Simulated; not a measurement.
Unnamed-code run on MgSe (P6_3mc, 4 atoms in the cell): self-consistent single point.

Computed with PBEsol, default PAW files made with PBE (plane waves; the unnamed code).

```
CELL_PARAMETERS angstrom
      4.22147     0.00000     0.00000
     -2.11074     3.65590     0.00000
      0.00000     0.00000     6.81672
ATOMIC_POSITIONS crystal
  Mg 0.66667 0.33333 0.49831
  Mg 0.33333 0.66667 0.99831
  Se 0.66667 0.33333 0.87669
  Se 0.33333 0.66667 0.37669
```

Reference input (self-consistent single point, DFT, HSE06, plane waves, default PAW files made with PBE): basis.ecutwfc = 420 eV; kpoints.mp_grid.grid = 5 5 2; hamiltonian.xc = hse06; hamiltonian.pseudopotentials = {kind: paw} (the program's default PAW files); scf.occupations.method = fixed. This run's input differs from it in these lines:

Unnamed-code input:
```diff
@@ -16,3 +16,3 @@
 hamiltonian:
-  xc: hse06
+  xc: pbesol
   pseudopotentials: { kind: paw }
```

Log, with long lists cut:

```
SCF iter   1: F=—  HF=-14677.387277 eV  |F-HF|=—  |Δ(HF+E_count)|=         —  Δρ=1.98e-3  dr2=6.13e-3  ethr=1.77e-3  ⟨swp⟩=4.9  Hψ=1152  notcnv=0  defer=39
all-band conjugate gradients solve this SCF's bands
preconditioner: auto → Resta (q_TF=auto, 2.426 Å⁻¹)
SCF iter   2: F=—  HF=-14677.384337 eV  |F-HF|=—  |Δ(HF+E_count)|=   2.94e-3  Δρ=1.09e-3  dr2=1.62e-3  ethr=1.18e-5  ⟨swp⟩=2.3  Hψ=554  notcnv=0  defer=40
SCF iter   3: F=—  HF=-14677.384175 eV  |F-HF|=—  |Δ(HF+E_count)|=   1.62e-4  Δρ=3.26e-4  dr2=1.47e-4  ethr=3.12e-6  ⟨swp⟩=2.0  Hψ=461  notcnv=0  defer=40
SCF iter   4: F=—  HF=-14677.384211 eV  |F-HF|=—  |Δ(HF+E_count)|=   3.57e-5  Δρ=1.03e-4  dr2=1.52e-5  ethr=2.83e-7  ⟨swp⟩=2.5  Hψ=468  notcnv=0  defer=35
SCF iter   5: F=—  HF=-14677.384218 eV  |F-HF|=—  |Δ(HF+E_count)|=   6.99e-6  Δρ=2.67e-5  dr2=1.04e-6  ethr=2.92e-8  ⟨swp⟩=2.4  Hψ=437  notcnv=0  defer=20
SCF iter   6: F=-14677.384220 eV  HF=-14677.384220 eV  |F-HF|=4.40e-8  |Δ(HF+E_count)|=   1.97e-6  Δρ=7.84e-6  dr2=7.62e-8  ethr=1.92e-10  ⟨swp⟩=8.3  Hψ=1881  notcnv=0
SCF 1 converged in 6 iterations: F = -14677.384220 eV  dr2 = 7.62e-8
Free energy (F): -14677.384220 eV
Internal energy: -14677.384220 eV  (E = F + TS)
E sigma→0 (E₀):  -14677.384220 eV
Fermi energy:    4.130806 eV
--- Forces (eV/Å), atoms counted from 1 ---
  atom   1  Mg    -0.00000000     0.00000000    -0.01132184
  atom   2  Mg    -0.00000000     0.00000000    -0.01132184
  atom   3  Se     0.00000000     0.00000000     0.01134977
  atom   4  Se    -0.00000000     0.00000000     0.01134977
--- Stress (GPa, compression-positive) ---
       -0.211593      -0.000000       0.000000
        0.000000      -0.211593      -0.000000
        0.000000       0.000000      -0.329108
  P = ⅓ Tr σ = -0.2508 GPa (-2.508 kbar)
  The stress holds the Pulay correction. Without it, at fixed plane waves, as pw.x and ABINIT print it: P = -0.2588 GPa
```

The run converged in 6 iterations. Against the reference run the pressure goes from 0.15 to -0.25 GPa, the largest force hardly changes (0.010 to 0.011 eV/Å) and the gap on the mesh goes from 3.644 to 2.516 eV.

The starting cell comes from a database of computed structures (which also holds hypothetical and non-ambient phases and stackings), without a prior relaxation at this level. The unnamed code's pressure includes its estimate of the finite-basis (Pulay) stress.
